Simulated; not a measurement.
Consider a (0001) superlattice of 1 layers of CdS and 3 of CdSe (both in the wurtzite type), in-plane lattice that of CdSe; the cell holds Cd4S1Se3.

Computed with PBE (plane waves to 420 eV, PAW). No spin–orbit coupling; PBE gaps are too small against experiment. Its k-point mesh 6×6×2, Fermi–Dirac width 0.01 eV.

Q: Predict its period and gap.

A: 
| Property | Result |
|---|---|
| period | 14.02 Å |
| in-plane lattice vector | 4.383 Å |
| strain of bulk CdS held on this lattice, in plane and along the normal | +4.44 %, then -3.81 % |
| PBE gap of the superlattice over the mesh and listed points off it | 0.60 eV |
